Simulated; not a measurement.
**hcp Ru: the defect Ru vacancy + Ag on the Ru site (V_Ru+Ag_Ru)**

Calculation: PBE, PAW (plane waves to 420 eV). Details: 48-site cell; 4×4×4 shifted k-points; start: the Ru site; Ru 2.72 Å away; energies good to tenths of an eV; the relaxation kept the symmetry of the starting site; relaxed from one start, so a lower configuration may exist; flagged in the runs: a host that isn't quite at rest in this cell.

Neighbours after relaxation, in Å: of the emptied site: Ag 2.62, Ru 2.63, Ru 2.63, Ru 2.64, Ru 2.64, Ru 2.69, Ru 2.69, Ru 2.70 (the shell may go on); of the Ag atom: Ru 2.69, Ru 2.69, Ru 2.71, Ru 2.71, Ru 2.74, Ru 2.74, Ru 2.75, Ru 2.75 (the shell may go on).

Formation energies E_f are those of the neutral cell. Chemical conditions: host crystal and elements as references (Δμ(Ru) = 0.00 eV, Δμ(Ag) = 0.00 eV; Ag taken from its element, since no compound that bounds it was computed at this level; only phases computed here count, gases as isolated molecules at 0 K). Reference phases: Ag: fcc Ag, Ru: hcp Ru.

The name describes the start; the neighbours show where the atoms ended.

| charge | moment (μB) | largest move off a lattice site (Å) | E_f, host crystal and elements as references (eV) |
|---|---|---|---|
| 0 | not spin-polarised | 0.10 | 4.19 |

Flagged in the runs: a host that isn't quite at rest in this cell.

All states together cost roughly 40 core-minutes.
